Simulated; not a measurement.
MgSe (Fm-3m), PBEsol with spin-orbit coupling, rigid bands: N_v = 4.92e19 cm⁻³ at 300 K and a hole conductivity mass of 0.952 mₑ.

### Question
For 1e17 holes per cm³ at 300 K, place the Fermi level, estimate the Seebeck coefficient of a parabolic band with constant τ, and give mobility and conductivity for τ = 5 fs.

### Answer
The level lies k_BT ln(N_v/p) = 0.160 eV above the valence-band maximum. S ≈ +(k_B/e)[ln(N_v/p) + 5/2] = 750 μV/K, against 755 μV/K from the full bands (mean over directions). μ = eτ/m = 9.24 cm²/(V·s) and σ = peμ = 0.148 S/cm. τ is assumed, not computed.

Band transport and this doping are assumed; polarons and phonon drag are left out.
